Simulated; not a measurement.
Functionals compared on the (110) surface of NbP in its 1x1 cell (cut with top plane Nb + P, bottom plane Nb + P), outermost plane spacing 1.18 Å in the ideal cut, in the program (plane waves, PAW). The structure was relaxed with PBE; the other rows are single points on it, each with its references at the same level. Cutoff 420 eV (500 eV for r2SCAN).

Slab: 20 atoms, Nb10P10, 10.6 Å thick at the start; k 9x7x1, smearing 0.1 eV, dipole-corrected; all atoms relaxed; start symmetry kept, larger cells not searched; no spin, no spin-orbit, no U. These notes are the PBE run's.

```csv
functional,surface energy (J/m²),work function of the top face (eV),rough cost of the single point
PBE,2.20,3.90,–
LDA,2.65,4.21,very roughly 3 core-minutes
PBEsol,2.52,3.99,very roughly 4 core-minutes
RPBE,2.00,3.75,about 4 core-minutes (a rough figure)
r2SCAN,2.31,3.87,roughly 6 core-minutes
```

The program is a quantum-chemistry and plane-wave code.
